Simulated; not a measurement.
Input:

End structure of the (110) surface of alpha tin, H on 1 of 2 dangling bonds, none on a one-bond Sn at depth 0.0 Å (bottom of the slab: built like the top, H on every dangling bond, free):

```xyz
15
Lattice="4.7072 0.0000 0.0000 0.0000 6.6570 0.0000 0.0000 0.0000 31.0000" Properties=species:S:1:pos:R:3 pbc="T T T"
Sn     0.0000    -0.0246     9.6776
Sn     2.3536     5.0226     9.6695
Sn     2.3536     3.3285    11.9738
Sn     0.0000     1.6683    11.9823
Sn     0.0000     0.0000    14.3232
Sn     2.3536     4.9927    14.3232
Sn     2.3536     3.3285    16.6768
Sn     0.0000     1.6642    16.6768
Sn     0.0000    -0.0476    18.9708
Sn     2.3536     4.9331    19.1031
Sn     2.3536     3.3079    21.4835
Sn     0.0000     1.6852    21.3019
H      0.0000     0.9727     8.2471
H      2.3536     4.0369     8.2306
H      0.0000     0.5652    22.6479
```

Slab: 15 atoms, 14.6 Å thick at the start with caps and adatoms; k 6x5x1, smearing 0.025 eV, dipole-corrected; 4 atoms held, the rest relaxed; start symmetry kept, larger cells not searched; spin-polarised, no spin-orbit, no U. The slab shows no gap over 0.04 eV on its mesh. The starting moment vanished. It is one candidate, not shown to be the stable structure of the face.

**Question.** Give the work function of the top face at the level PBE.

**Answer.** 4.62 eV
